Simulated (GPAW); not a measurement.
# A short convergence ladder for GdN (I4mm, 2 atoms in the cell)

```xyz
2
Lattice="0.0000 2.5025 2.5025 2.5025 0.0000 2.5025 2.5025 2.5025 0.0000" Properties=species:S:1:pos:R:3 pbc="T T T"
Gd     0.0000     0.0000     0.0500
N      2.5025     2.5025     2.5025
```
Moments meant for the start (each program seeds them in its own way; μB, in the order of the atoms Gd N): 7.0 0.0.

Base method: PBE, GPAW PAW datasets PBE (gpaw-data 1.0.1) (plane waves; GPAW 25.7.0).

Base settings: spinpol = true; mode = pw; ecut = 950 eV; xc = PBE; kpts = 4 4 4; mesh shift (steps) = 0 0 0; occupations.name = fermi-dirac; occupations.width = 0.01 eV; nbands = -6; convergence.bands = -4.

The count of work is k-points × plane waves × bands × iterations; it is no time. Core times come from one kind of shared machine, to one figure; runs under 30 s give none.

**The k-point mesh**

Moved along: nbands, convergence.bands.

Only quantities that move along the ladder and can be compared are tabulated.

```tsv
kpts	free energy less the last step's (meV/atom)	largest difference of a force vector from the last step's (eV/Å)	count of work / last	core time / last (rough)
2 2 2	290.04	0.015	0.075	–
4 4 4	15.70	0.024	0.22	0.3
5 5 5	5.69	0.059	0.34	0.4
7 7 7	0.39	0.010	0.67	0.6
8 8 8	0.00	0.000	1.0	1
```

Coarsest kpts that holds the free energy within 2 meV/atom of the last step, with all finer ones: 7 7 7; the step before is off by 5.7 meV/atom.

Coarsest kpts that holds the forces within 0.02 eV/Å: not settled: the last two steps still differ by 0.010 eV/Å, over half the tolerance, so the ladder does not show it. Part of this is numerical noise and not the mesh: the forces on the two atoms should cancel, but at 8 8 8 they are -0.035 (Gd) and 0.016 eV/Å (N) along z. Force differences of about 0.02 eV/Å or less in the table therefore say little about the mesh.

On the base run: the starting cell has typed, rounded lattice constants, without a prior relaxation at this level. Its lattice was rescaled by up to half a per cent. One atom was moved a little off its site on purpose. With one magnetic atom in the cell only a parallel order is possible. With U or open f shells several self-consistent states can exist. The f electrons are in the valence without U or exact exchange, which can misplace them near the Fermi level. Spin-orbit terms, which matter for f shells, are left out. Without a gap this mesh is coarse (it stands for a supercell whose shortest vector is 14 Å).
